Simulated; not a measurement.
The parent structure is BAs in the zinc blende structure (space group F-43m, No. 216; a = 4.809 Å). Axes: x, y, z lie along the cube axes.

All numbers come from DFT with PBE, PAW potentials and a 420 eV plane-wave cutoff, no SOC.

Before the change:

| Quantity | Value |
|---|---|
| Valley order | a point along ⟨100⟩, about 1.1 Å⁻¹ from Γ 1.21 eV; L along ⟨111⟩ 2.57 eV |

The change: biaxial strain −2.50 %, plane normal [001], relaxed out of plane (Cartesian); in-plane vectors clamped, the third vector and the atoms free.

**Question.** How does this affect the in-plane stress, energy relative to the base, out-of-plane strain and valley order?

**Answer.** The mean in-plane stress (compression positive) is +8.3 GPa; the energy grows by 17 meV/atom; the out-of-plane strain amounts to +1.19 %; the valley order (the lowest conduction-band minima on the path, energy above the VBM, named in the base's zone) becomes a point along [010], about 1.0 Å⁻¹ from Γ 0.88 eV; a point along [001], about 1.0 Å⁻¹ from Γ 1.37 eV (base: a point along ⟨100⟩, about 1.1 Å⁻¹ from Γ 1.21 eV; L along ⟨111⟩ 2.57 eV).

The levels and masses belong to the bands next to the band gap. Whether these cells are dynamically stable was not tested.
